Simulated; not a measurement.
## What x(Sc) = 0.5, 128 atoms, random does to InAs

Start from InAs in the zinc blende structure (space group F-43m, No. 216; a = 6.0869 Å).

The other end (x = 1) is ScAs in the zinc blende structure (space group F-43m, No. 216; a hypothetical phase, not in the database extracts checked): 27.54 Å³/atom, gap 1.49 eV; this end may not be an ambient phase.

Now apply this change: a fraction x = 0.5 of the In sites is given to Sc, placed at random in a cell of 128 atoms and fully relaxed.

Method: Kohn–Sham DFT with the PBEsol functional, run with PAW and 420 eV plane waves, no SOC. Γ-centred 2×2×2 mesh, Fermi–Dirac width 0.05 eV, for the changed cell.

```json
[
 {"quantity": "volume per atom", "base": "28.19 Å³", "changed": "27.96 Å³", "shift": "-0.23 Å³"},
 {"quantity": "density", "base": "5.59 g/cm³", "changed": "4.60 g/cm³", "shift": "-0.99 g/cm³"},
 {"quantity": "gap of the supercell (an upper bound)", "base": "zero", "changed": "1.10 eV", "shift": "–"},
 {"quantity": "mixing energy (against an end that may be hypothetical)", "base": "–", "changed": "+25 meV/atom", "shift": "–"},
 {"quantity": "deviation of the volume from the linear (Vegard-type) interpolation", "base": "–", "changed": "+0.3 %", "shift": "–"},
 {"quantity": "mean first-shell distances", "base": "–", "changed": "In–As 2.642 Å (end compound 2.636 Å), Sc–As 2.615 Å (end compound 2.615 Å)", "shift": "–"}
]
```

The large cells' gaps come from a few k-points of a folded zone and are upper bounds. One random configuration a composition, with no averaging. All final runs are without spin polarisation. The zero or small gap of InAs can change with the level of theory.
